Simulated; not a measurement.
Base system: HfB$_{2}$ (space group P6/mmm, No. 191; a = 3.146 Å, c = 3.486 Å; relaxed with 0.1 eV smearing). Axes: x lies along a and z along c of the hexagonal cell.

Method: PBE, no spin-orbit coupling.

One thing is altered: the cell is stretched by 2.00 % along x with no lateral relaxation; the atoms relax in the strained cell.

Problem. Predict the stress tensor and what it implies for the stiffness.

Solution. Stress of the strained cell less that of the base (GPa, compression positive):
```
  -11.2     0.0     0.0
    0.0    -1.2     0.0
    0.0     0.0    -2.3
```

Then −Δσ_ii/ε with ε = 0.0200 gives secant stiffness values (nonlinear terms included at this strain): C11 ≈ 558 GPa, C12 ≈ 61 GPa and C13 ≈ 114 GPa.

As a check, the harmonic strain energy −½ V₀ Δσ:ε is 6.9 meV/atom; the computed energy rise is 7.1 meV/atom.

Whether these cells are dynamically stable was not tested. The final runs are not spin-polarised.
